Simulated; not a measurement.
# Sensitivity of a calculation on Sr₂CrO₄ (I4/mmm, 7 atoms in the cell) to its settings

```
CELL_PARAMETERS angstrom
     -1.91190     1.91190     6.69811
      1.91190    -1.91190     6.69811
      1.91190     1.91190    -6.69811
ATOMIC_POSITIONS crystal
  Cr 0.00000 0.00000 0.00000
  Sr 0.36075 0.36075 0.00000
  Sr 0.63925 0.63925 0.00000
  O  0.50000 0.00000 0.50000
  O  0.00000 0.50000 0.50000
  O  0.18240 0.18240 0.00000
  O  0.81760 0.81760 0.00000
```
Moments meant for the start (each program seeds them in its own way; μB, in the order of the atoms Cr Sr Sr O O O O): 3.0 0.0 0.0 0.0 0.0 0.0 0.0.

Base run A: PBEsol, default PAW files made with PBE, self-consistent single point.

Its settings: basis.ecutwfc = 420 eV; kpoints.mp_grid.grid = 8 8 8; hamiltonian.xc = pbesol; hamiltonian.pseudopotentials = {kind: paw} (the program's default PAW files); magnetization.spin_polarized = true; scf.occupations.method = methfessel_paxton; scf.occupations.width = 0.2 eV.

The starting cell was generated: these elements placed on a structure prototype, without a prior relaxation; it need not be a known phase or ordering of this composition. With one magnetic atom in the cell only a parallel order is possible. In the base run, with a pressure of about -12 GPa the cell is away from its equilibrium volume at this level. In the base run, forces exceed 1 eV/Å. The program's pressure includes its estimate of the finite-basis (Pulay) stress.

ΔF is the free energy per atom less that of run A. 

Run A gave: pressure (GPa) -11.60; largest force (eV/Å) 2.926; size of the net moment (μB/atom) 0.28; k-points 59; valence electrons 58.

Runs:
- B: kpoints.mp_grid.grid: 8 8 8 → 5 5 5
- C: crystal.symmetry.detect: default → false
- D: 1 x 1 x 2 supercell, mesh divided to match; kpoints.mp_grid.grid: 8 8 8 → 8 8 4
- E: scf.convergence.dr2_threshold: default (1e-07 eV) → 0.01 eV
- F: kpoints.mp_grid.grid: 8 8 8 → 6 6 6
- G: scf.lower_state_search: default → off
- H: scf.mixing.preconditioner: default (the program chose Kerker) → kerker
- I: scf.mixing.algorithm: default (the program chose MSR1) → anderson; scf.mixing.beta: default → 0.2

### Question
What does run F change against A?

### Answer
The free energy stays essentially unchanged (within 1 meV/atom), the pressure goes from -11.60 to -11.50 GPa, the largest force goes from 2.926 to 2.907 eV/Å and the size of the net moment stays at 0.28 μB/atom.

### Question
What does run B change against A?

### Answer
The free energy rises by 1.5 meV/atom, the pressure hardly changes (-11.60 to -11.63 GPa), the largest force hardly changes (2.926 to 2.936 eV/Å) and the size of the net moment stays at 0.28 μB/atom.

```json
[
 {"run": "A", "ΔF (meV/atom)": "0.00", "pressure (GPa)": "-11.60", "largest force (eV/Å)": "2.926", "size of the net moment (μB/atom)": "0.28", "k-points": "59", "valence electrons": "58"},
 {"run": "B", "ΔF (meV/atom)": "1.54", "pressure (GPa)": "-11.63", "largest force (eV/Å)": "2.936", "size of the net moment (μB/atom)": "0.28", "k-points": "18", "valence electrons": "58"},
 {"run": "C", "ΔF (meV/atom)": "0.00", "pressure (GPa)": "-11.60", "largest force (eV/Å)": "2.926", "size of the net moment (μB/atom)": "0.28", "k-points": "260", "valence electrons": "58"},
 {"run": "D", "ΔF (meV/atom)": "0.00", "pressure (GPa)": "-11.60", "largest force (eV/Å)": "2.926", "size of the net moment (μB/atom)": "0.28", "k-points": "55", "valence electrons": "116"},
 {"run": "E", "ΔF (meV/atom)": "0.22", "pressure (GPa)": "-11.59", "largest force (eV/Å)": "2.931", "size of the net moment (μB/atom)": "0.28", "k-points": "59", "valence electrons": "58"},
 {"run": "F", "ΔF (meV/atom)": "0.93", "pressure (GPa)": "-11.50", "largest force (eV/Å)": "2.907", "size of the net moment (μB/atom)": "0.28", "k-points": "30", "valence electrons": "58"},
 {"run": "G", "ΔF (meV/atom)": "0.00", "pressure (GPa)": "-11.60", "largest force (eV/Å)": "2.926", "size of the net moment (μB/atom)": "0.28", "k-points": "59", "valence electrons": "58"},
 {"run": "H", "ΔF (meV/atom)": "0.00", "pressure (GPa)": "-11.60", "largest force (eV/Å)": "2.926", "size of the net moment (μB/atom)": "0.28", "k-points": "59", "valence electrons": "58"},
 {"run": "I", "ΔF (meV/atom)": "0.00", "pressure (GPa)": "-11.60", "largest force (eV/Å)": "2.926", "size of the net moment (μB/atom)": "0.28", "k-points": "59", "valence electrons": "58"}
]
```

Keys are those of the program.
